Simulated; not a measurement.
The slab is alpha-Al2O3(0001), fully hydroxylated, (sqrt3 x sqrt3)R30 cell, 3 oxygen layers, lowest OH layer fixed; cell 8.3 x 8.3 Å at 120°; about 4 Å thick over the host's atoms, 18 atoms held. The numbers are results of PBE-D3(BJ) (plane waves to 420 eV, PAW), not measurements. k mesh 1 x 1 x 1. The slab states were run without spin polarisation. No spin-orbit coupling. A thicker slab, a larger cell or a denser mesh can move such energies by a tenth of an eV or more. All energies are electronic energies at 0 K, without vibrations. Each state was relaxed from one prepared geometry.

One HBr a cell is brought to alpha-Al2O3(0001). Relaxed result near the molecule:

```
atom     x (Å)  y (Å)  z (Å)
------  ------  -----  -----
O(0)    -6.469  5.487  6.134
O(2)    -4.119  7.009  6.168
O(3)    -4.061  4.390  6.660
O(7)    -4.054  1.297  6.165
O(8)    -6.456  2.829  6.141
Al(10)  -4.853  5.595  5.326
H(48)   -6.448  5.236  7.094
H(51)   -3.382  4.930  7.109
H(53)   -8.515  4.310  7.112
H(55)   -4.599  2.101  6.219
H(56)   -6.555  3.015  7.114
Br(a0)  -6.134  4.055  8.925
H(a1)   -4.725  4.135  7.418
```

Problem. What is the energy change on arrival against the free HBr and the slab before, and how much of it is dispersion?

Solution. -0.75 eV (negative: bound); the D3 term gives -0.28 eV of it. Bonds to the surface: O(3)-H(a1) 1.04 Å. A bond of the molecule or of the site has already stretched, broken or formed on arrival.
